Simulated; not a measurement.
The parent structure is BaTiO3 (space group P4mm, No. 99; a = 3.955 Å, c = 4.044 Å). Axes: x, y, z lie along a, b, c of the conventional cell.

It is then changed as follows: uniaxial strain ε_yy = −2.96 %, all other strain components held at zero; the atoms relax in the strained cell.

Levels (PAW): PBEsol (420 eV, no SOC); HSE06 (420 eV, without spin-orbit coupling).

The geometry is relaxed with PBEsol.

- PBEsol lowest conduction level above the VBM at special points = Γ 1.90 eV; Z 2.02 eV; X 2.31 eV

### Question
Predict the lowest conduction level above the VBM at special points from HSE06.

### Answer
The lowest conduction level above the VBM at special points becomes Γ 3.40 eV; Z 3.54 eV; X 3.83 eV (PBEsol: Γ 1.90 eV; Z 2.02 eV; X 2.31 eV).

Single points use the geometry relaxed with PBEsol. The hybrid gap comes from the SCF mesh plus the semilocal run's edge points and a few special points and is an upper bound. The levels and masses belong to the bands next to the band gap. No phonon test of stability was made. The final runs are not spin-polarised. k-point labels follow each cell's own Brillouin zone.
